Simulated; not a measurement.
Starting structure for the (111)A surface of zinc-blende CdTe, Cd-terminated, NH2 on every top atom (bottom of the slab: 2 H on 4 bottom sites).

```
CELL_PARAMETERS angstrom
      9.36209     0.00000     0.00000
     -4.68105     8.10781     0.00000
      0.00000     0.00000    33.00000
ATOMIC_POSITIONS crystal
  Te 0.00000 0.00000 0.29694
  Te 0.50000 0.00000 0.29694
  Te 0.00000 0.50000 0.29694
  Te 0.50000 0.50000 0.29694
  Cd 0.33333 0.16667 0.32590
  Cd 0.83333 0.16667 0.32590
  Cd 0.33333 0.66667 0.32590
  Cd 0.83333 0.66667 0.32590
  Te 0.33333 0.16667 0.41276
  Te 0.83333 0.16667 0.41276
  Te 0.33333 0.66667 0.41276
  Te 0.83333 0.66667 0.41276
  Cd 0.16667 0.33333 0.44172
  Cd 0.66667 0.33333 0.44172
  Cd 0.16667 0.83333 0.44172
  Cd 0.66667 0.83333 0.44172
  Te 0.16667 0.33333 0.52858
  Te 0.66667 0.33333 0.52858
  Te 0.16667 0.83333 0.52858
  Te 0.66667 0.83333 0.52858
  Cd 0.00000 0.00000 0.55754
  Cd 0.50000 0.00000 0.55754
  Cd 0.00000 0.50000 0.55754
  Cd 0.50000 0.50000 0.55754
  Te 0.00000 0.00000 0.64440
  Te 0.50000 0.00000 0.64440
  Te 0.00000 0.50000 0.64440
  Te 0.50000 0.50000 0.64440
  Cd 0.33333 0.16667 0.67336
  Cd 0.83333 0.16667 0.67336
  Cd 0.33333 0.66667 0.67336
  Cd 0.83333 0.66667 0.67336
  H  0.00000 0.00000 0.24391
  H  0.50000 0.50000 0.24391
  N  0.33333 0.16667 0.73851
  H  0.42092 0.16667 0.75609
  H  0.24575 0.16667 0.75609
  N  0.83333 0.16667 0.73851
  H  0.92092 0.16667 0.75609
  H  0.74575 0.16667 0.75609
  N  0.33333 0.66667 0.73851
  H  0.42092 0.66667 0.75609
  H  0.24575 0.66667 0.75609
  N  0.83333 0.66667 0.73851
  H  0.92092 0.66667 0.75609
  H  0.74575 0.66667 0.75609
```

The numbers are results of PBE (plane waves to 420 eV, PAW), not measurements.

Model: 46-atom slab, 16.9 Å thick at the start with caps and adatoms, 3x3x1 mesh, Fermi-Dirac 0.025 eV, dipole correction, 8 atoms held, the rest relaxed; no symmetry held; no spin (no spin-polarised run to compare, though such a face may carry moments), no spin-orbit, no U. Held atoms (counted from 1): 9, 10, 11, 12, 13, 14, 15, 16.

Task: Which atoms move most when this structure relaxes, how far, and what energy is gained?

Result: the energy falls by 0.94 eV. It is one candidate, not shown to be the stable structure of the face. Moves over a fifth of the largest (Å, atoms counted from 1):

```tsv
atom	Δx	Δy	Δz
H39	-0.21	1.00	-0.16
H42	-0.21	1.00	-0.16
H36	-0.29	0.81	-0.06
H45	-0.29	0.81	-0.06
H40	-0.11	0.44	-0.11
H43	-0.11	0.44	-0.11
H33	0.05	-0.03	0.42
H34	0.05	-0.03	0.42
Te1	-0.04	0.02	0.35
Te4	-0.04	0.02	0.35
Cd6	-0.28	0.16	0.00
Cd7	-0.28	0.16	0.00
Te2	0.03	-0.02	-0.29
Te3	0.03	-0.02	-0.29
N38	-0.01	0.29	0.03
N41	-0.01	0.29	0.03
Cd5	0.23	-0.13	0.00
Cd8	0.23	-0.13	0.00
H37	-0.14	0.13	-0.09
H46	-0.14	0.13	-0.09
```

Path of the relaxation:

| step | E − E_final (eV) |
|---|---|
| 1 | 0.939 |
| 5 | 0.124 |
| 7 | 0.031 |
| 10 | 0.016 |
| 12 | 0.009 |
| 15 | 0.004 |
| 17 | 0.002 |
| 20 | 0.000 |
